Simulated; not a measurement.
```xyz
7
Lattice="3.2855 0.0000 0.0000 -1.6427 2.8453 0.0000 0.0000 0.0000 31.9100" Properties=species:S:1:pos:R:3 pbc="T T T"
Se     1.6427     0.9484     9.3309
W      0.0000     1.8969    11.0103
Se     1.6427     0.9484    12.7870
Sc     0.0000     0.0000    15.0812
Sc     0.0000     1.8969    17.5155
Sc     0.0000     0.0000    20.0812
Sc     0.0000     1.8969    22.5739
```

Computed with PBE+D3(BJ) (plane waves to 420 eV, PAW). Spin–orbit coupling is left out; with elements this heavy it can move edges by tenths of an eV. Its k-point mesh 15×15×1, Fermi–Dirac width 0.05 eV. A dipole correction is on.

Problem. Name the layers and their stacking, and give its binding and band alignment.

Solution. Sc-slab (1×1) on WSe2 (1×1), started at parallel, shifted by (2/3,1/3) (WSe2 trigonal-prismatic (1H); facing atoms over hollows or bridges; layers strained to one cell); the local minimum reached from a spacing of 2.9 Å, and another start can end elsewhere.
The step of the vacuum level across the stack (top less bottom) is -0.44 eV, the in-plane strain of Sc-slab against the same thin slab relaxed alone is +1.5 % and the interaction energy of the frozen layers comes out as -102.3 meV/Å². The interaction energy without the D3 term at this geometry is -49.4 meV/Å², the work functions of the lower and upper faces is 3.95 and 3.51 eV and the estimate of the barrier from a rigid shift of the sheet's edges comes out as withheld, since binding this strong or this close can mix the sheet's bands with the metal's. The work function of the free Sc-slab face is 3.49 eV. The electron barrier by the Schottky–Mott rule, from the layers frozen as in the stack comes out as 0.00 eV.
